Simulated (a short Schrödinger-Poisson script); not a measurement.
Stack: symmetric double-gate stack, ZrO2 on p-type Si(100), at 300 K.

```csv
layer,material,thickness (nm),Na (cm⁻³)
1,ZrO2,10.5,-
2,Si,14,1e15
3,ZrO2,10.5,-
```

The device is made up for the run: typed textbook-type constants, with dimensions and the other settings drawn at random. ZrO2: permittivity 25, conduction-band edge (eV) 1.45, gap (eV) 5.7, electron mass (mₑ) 0.3. Si: permittivity 11.7, conduction-band edge (eV) 0, gap (eV) 1.124, Nv at 300 K (cm⁻³) 3.1e19.

Channel valleys (confinement mass, in-plane density-of-states mass, number): Δ2 0.916, 0.19, 2; Δ4 0.19, 0.417, 4. At the gates, both at one voltage, the conduction-band edge of layer 1 lies 1.67 eV − eVg above the Fermi level of the channel. Gaps are held at their typed values at every temperature. Mesh 0.03 nm at interfaces.

From a short Schrödinger-Poisson script (our own, NumPy): 1D Poisson equation in equilibrium, electrons classical, Fermi-Dirac, parabolic valleys, classical holes, full ionisation, no traps, pinning or gate leakage.

The same stack at other levels of the model or other numerical settings:

```tsv
run	sheet density of all electrons at Vg = 0.9 V (cm⁻²)	sheet density of all electrons at Vg = 0.3 V (cm⁻²)	capacitance of both gates at Vg = 0.9 V (μF/cm²)	gate voltage at 1e11 electrons/cm² (V)	rough cost against the base
base	1.59e13	2.94e12	3.68	0.07	about 1
electrons treated as classical, Boltzmann	…	2.97e12	…	0.07	0.2
electrons treated as quantum, Hartree	1.34e13	…	3.23	0.08	6
mesh six times as coarse	1.57e13	2.91e12	3.63	0.07	0.5
```

Task: Some entries are withheld; supply them.

Result: 
- electrons treated as classical, Boltzmann, sheet density of all electrons at Vg = 0.9 V (cm⁻²): 1.65e13
- electrons treated as classical, Boltzmann, capacitance of both gates at Vg = 0.9 V (μF/cm²): 3.89
- electrons treated as quantum, Hartree, sheet density of all electrons at Vg = 0.3 V (cm⁻²): 2.38e12

The classical rows ignore confinement, and Boltzmann statistics overrate the density once the band edge passes the Fermi level.
